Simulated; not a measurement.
```
CELL_PARAMETERS angstrom
      3.94120     0.00000     0.00000
      0.00000     3.94120     0.00000
      0.00000     0.00000    35.92526
ATOMIC_POSITIONS crystal
  Sr 0.00000 0.00000 0.99777
  O  0.50000 0.50000 0.99843
  Sr 0.50000 0.50000 0.06763
  O  0.00000 0.00000 0.06736
  Sr 0.00000 0.00000 0.13733
  O  0.50000 0.50000 0.13743
  Sr 0.50000 0.50000 0.20711
  O  0.00000 0.00000 0.20707
  Sr 0.00000 0.00000 0.27685
  O  0.50000 0.50000 0.27686
  Sr 0.50000 0.50000 0.34661
  O  0.00000 0.00000 0.34661
  Sr 0.00000 0.00000 0.41636
  O  0.50000 0.50000 0.41635
  Sr 0.50000 0.50000 0.48610
  O  0.00000 0.00000 0.48614
  Sr 0.00000 0.00000 0.55588
  O  0.50000 0.50000 0.55578
  Sr 0.50000 0.50000 0.62558
  O  0.00000 0.00000 0.62585
  Sr 0.00000 0.00000 0.69544
  O  0.50000 0.50000 0.69478
  Ba 0.50000 0.50000 0.76881
  O  0.00000 0.00000 0.76758
  Ba 0.00000 0.00000 0.84661
  O  0.50000 0.50000 0.84661
  Ba 0.50000 0.50000 0.92440
  O  0.00000 0.00000 0.92563
```

Method: PBE (plane waves to 420 eV, PAW). No spin–orbit coupling; PBE gaps are too small against experiment. Its k-point mesh 6×6×1, Fermi–Dirac width 0.01 eV. The cell is hypothetical: it was relaxed along the normal with its symmetry (P4/mmm) kept, so polar shifts of the atoms in plane, which strong stretching can favour, were not tried.

Problem. This cell holds two materials in layers. Name them, and give its gap.

Solution. A (001) superlattice of 11 layers of SrO and 3 of BaO (both in the rock salt type), in-plane lattice that of BaO; the cell holds Sr11O14Ba3.
* **strain of bulk SrO held on this lattice, in plane and along the normal**: +7.28 %, then -3.54 %
* **PBE gap of the superlattice over the mesh and listed points off it**: 2.32 eV
